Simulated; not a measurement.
Zn on the In site (Zn_In) in bixbyite In2O3: one set of geometries, relaxed with PBE, evaluated (PAW, plane waves to 420 eV, 500 eV under r2SCAN) with PBE, r2SCAN.

Set-up: 80-site cell; 2×2×2 Γ-centred k-points; start: Zn on the 24d In site; charged states image-corrected; no spin–orbit coupling; not converged in cell size; flagged in the runs: a host whose relaxation on this sampling wasn't shown to rest, a strain field that reaches the edge of the cell, host ions not shown at rest.

```json
[
 {"quantity": "host gap (eV)", "PBE": "0.94", "r2SCAN": "1.44"},
 {"quantity": "ε(0/−1) above the VBM (eV)", "PBE": "0.40", "r2SCAN": "0.48"},
 {"quantity": "neutral formation energy against tetragonal indium, hcp Zn (eV)", "PBE": "2.40", "r2SCAN": "2.97"},
 {"quantity": "largest moment on one atom at charge 0 (μB)", "PBE": "0.17", "r2SCAN": "0.19"}
]
```

PBE narrows the gap by 0.50 eV against r2SCAN, the highest level run, and puts the level shown 0.080 eV lower above the valence-band maximum (from the rounded values).

The program is a quantum-chemistry and plane-wave code.
